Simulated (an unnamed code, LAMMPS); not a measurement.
**Crystalline Si, 1000 atoms, one frame of classical dynamics at 450 K, cell scaled from the potential's lattice parameter to the PBE one and held**

Cell 27.35 × 27.35 × 27.35 Å, Si1000, 1000 atoms. Prepared with LAMMPS with modified Tersoff potential of Kumagai et al. (Si.tersoff.mod): 30 ps at 450 K at fixed volume, last frame. 

The numbers are results of PBE, support functions at accuracy medium on the grid of 420 eV (PAW; the unnamed code), not measurements.

Basis: localised support functions (accuracy medium) on a full density matrix. k-points: zone centre alone; occupations: Fermi-Dirac, 0.039 eV; spin polarisation not allowed. No spin-orbit coupling.

```json
{
  "energy of this one frame (with the electrons' smearing term) over the static perfect crystal, per atom": "41 meV/atom",
  "Kohn-Sham gap of the cell on its k-mesh": "0.47 eV",
  "coordination (neighbours within 2.776 Å)": "100.0 % 4-fold",
  "Si-Si bonds, mean ± spread": "2.372 ± 0.057 Å",
  "bond angles, mean ± spread": "109.4° ± 3.3°",
  "pressure (static part)": "0.25 GPa",
  "cost_of_the_final_run": "very roughly 60 core-minutes, 12 SCF iterations, 19 GiB"
}
```
